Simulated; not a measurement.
The parent structure is AlN in the wurtzite structure (space group P6_3mc, No. 186; a = 3.1138 Å, c = 4.9836 Å).

The other end (x = 1) is AlAs in the wurtzite structure (space group P6_3mc, No. 186; a model cell, its experimental status unchecked): 22.84 Å³/atom, gap 1.64 eV; this end may not be an ambient phase.

Calculations: PBEsol/PAW, spin-orbit coupling left out.

As replaces a fraction x of N; each row is one arrangement (x, atoms in the cell, starting space group or random), fully relaxed.

One change was made to it. Results:

The band gap changes from 4.09 eV to zero; the mean first-shell distances comes out as N–Al 2.043 Å (shortest in the end compound 1.892 Å), As–Al 2.438 Å (shortest in the end compound 2.455 Å); the mixing energy comes out as +0.16 eV/atom (to 0.01 eV only: unlike meshes or grids) (against an end that may be hypothetical).

### Question
Which change produced these results?
(A) x(As) = 0.333, 12 atoms, P31m
(B) x(As) = 0.5, 12 atoms, Cm
(C) x(As) = 0.833, 12 atoms, Cm

### Answer
C, x(As) = 0.833, 12 atoms, Cm. For comparison, the mixing energy in the other runs: x(As) = 0.333, 12 atoms, P31m gives +0.310 eV/atom; x(As) = 0.5, 12 atoms, Cm gives +0.37 eV/atom.

These are small ordered cells, not random alloys; other orderings at the same x differ. Whether these cells are dynamically stable was not tested. The final runs are not spin-polarised. This is not the structure that AlAs has at room temperature and ambient pressure. A zero or small gap of Al6As5N and Al2AsN can be the functional's error rather than a property of the material.
